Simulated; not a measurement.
A bare Cu wire along [110], 35 atoms a period, off equilibrium:

```
CELL_PARAMETERS angstrom
     24.00000     0.00000     0.00000
      0.00000    22.00000     0.00000
      0.00000     0.00000     2.56680
ATOMIC_POSITIONS crystal
  Cu 0.23262 0.41750 0.50000
  Cu 0.23262 0.58250 0.50000
  Cu 0.28610 0.33500 0.00000
  Cu 0.28610 0.50000 0.00000
  Cu 0.28610 0.66500 0.00000
  Cu 0.33958 0.25250 0.50000
  Cu 0.33958 0.41750 0.50000
  Cu 0.33958 0.58250 0.50000
  Cu 0.33958 0.74750 0.50000
  Cu 0.39305 0.33500 0.00000
  Cu 0.39305 0.50000 0.00000
  Cu 0.39305 0.66500 0.00000
  Cu 0.44652 0.25250 0.50000
  Cu 0.44652 0.41750 0.50000
  Cu 0.44652 0.58250 0.50000
  Cu 0.44652 0.74750 0.50000
  Cu 0.50000 0.33500 0.00000
  Cu 0.50000 0.50000 0.00000
  Cu 0.50000 0.66500 0.00000
  Cu 0.55347 0.25250 0.50000
  Cu 0.55347 0.41750 0.50000
  Cu 0.55347 0.58250 0.50000
  Cu 0.55347 0.74750 0.50000
  Cu 0.60695 0.33500 0.00000
  Cu 0.60695 0.50000 0.00000
  Cu 0.60695 0.66500 0.00000
  Cu 0.66042 0.25250 0.50000
  Cu 0.66042 0.41750 0.50000
  Cu 0.66042 0.58250 0.50000
  Cu 0.66042 0.74750 0.50000
  Cu 0.71390 0.33500 0.00000
  Cu 0.71390 0.50000 0.00000
  Cu 0.71390 0.66500 0.00000
  Cu 0.76738 0.41750 0.50000
  Cu 0.76738 0.58250 0.50000
```

Calculation: PBE (plane waves to 420 eV, PAW). Mesh 1×1×24. No spin polarisation. One-dimensional cell, images about 11 Å apart. An idealised model, cut from the bulk lattice. Fermi–Dirac width 0.05 eV.

**Question.** What forces act on the atoms (eV/Å, in the order given)?

**Answer.** 
| atom | Fx | Fy | Fz |
|---|---|---|---|
| Cu1 | 0.481 | 0.016 | 0.000 |
| Cu2 | 0.481 | -0.016 | 0.000 |
| Cu3 | -0.016 | -0.005 | 0.000 |
| Cu4 | -0.333 | 0.000 | 0.000 |
| Cu5 | -0.016 | 0.005 | 0.000 |
| Cu6 | 0.179 | 0.459 | 0.000 |
| Cu7 | -0.061 | 0.046 | 0.000 |
| Cu8 | -0.061 | -0.046 | 0.000 |
| Cu9 | 0.179 | -0.459 | 0.000 |
| Cu10 | -0.043 | -0.266 | 0.000 |
| Cu11 | 0.000 | 0.000 | 0.000 |
| Cu12 | -0.043 | 0.266 | 0.000 |
| Cu13 | 0.033 | 0.181 | 0.000 |
| Cu14 | -0.012 | -0.028 | 0.000 |
| Cu15 | -0.012 | 0.028 | 0.000 |
| Cu16 | 0.033 | -0.181 | 0.000 |
| Cu17 | 0.000 | -0.221 | 0.000 |
| Cu18 | 0.000 | 0.000 | 0.000 |
| Cu19 | 0.000 | 0.221 | 0.000 |
| Cu20 | -0.033 | 0.181 | 0.000 |
| Cu21 | 0.012 | -0.028 | 0.000 |
| Cu22 | 0.012 | 0.028 | 0.000 |
| Cu23 | -0.033 | -0.181 | 0.000 |
| Cu24 | 0.043 | -0.266 | 0.000 |
| Cu25 | 0.000 | 0.000 | 0.000 |
| Cu26 | 0.043 | 0.266 | 0.000 |
| Cu27 | -0.179 | 0.459 | 0.000 |
| Cu28 | 0.061 | 0.046 | 0.000 |
| Cu29 | 0.061 | -0.046 | 0.000 |
| Cu30 | -0.179 | -0.459 | 0.000 |
| Cu31 | 0.016 | -0.005 | 0.000 |
| Cu32 | 0.333 | 0.000 | 0.000 |
| Cu33 | 0.016 | 0.005 | 0.000 |
| Cu34 | -0.481 | 0.016 | 0.000 |
| Cu35 | -0.481 | -0.016 | 0.000 |
